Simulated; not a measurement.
Base system: Ta in the bcc (W type) structure (space group Im-3m, No. 229; a = 3.2819 Å).

The other end (x = 1) is W in the bcc (W type) structure (space group Im-3m, No. 229): 15.69 Å³/atom, gap zero.

Calculations: PBEsol, no spin-orbit coupling.

For the base:

```
Property                         Value
-----------------------------  -------
Shortest interatomic distance  2.842 Å
Band gap                          zero
```

Perturbation: a fraction x = 0.5 of the Ta sites is given to W, ordered in a cell of 4 atoms (starting symmetry P4/nmm) and fully relaxed.

Starting cell:

```yaml
crystal:
  lattice:
    - [0.00000, -3.21938, 0.00000]
    - [0.00000, 0.00000, -3.21938]
    - [6.43876, 0.00000, 0.00000]
  atoms:
    - { symbol: W, position: [0.00000, 0.00000, 0.00000] }
    - { symbol: W, position: [0.50000, 0.50000, 0.75000] }
    - { symbol: Ta, position: [0.00000, 0.00000, 0.50000] }
    - { symbol: Ta, position: [0.50000, 0.50000, 0.25000] }
```

**Question.** How does this affect the mixing energy?

**Answer.** The mixing energy comes out as -0.09 eV/atom (to 0.01 eV only: unlike meshes or grids).

**Question.** What does the calculation give for the shortest interatomic distance after the change?

**Answer.** The shortest interatomic distance shrinks by 0.109 Å (2.842 Å → 2.733 Å).

**Question.** Estimate the effect on the deviation of the volume from the linear.

**Answer.** The deviation of the volume from the linear (Vegard-type) interpolation amounts to -0.8 %.

**Question.** What does the calculation give for the band gap after the change?

**Answer.** The band gap remains zero.

These are small ordered cells, not random alloys; other orderings at the same x differ. No phonon test of stability was made. The final runs are not spin-polarised.
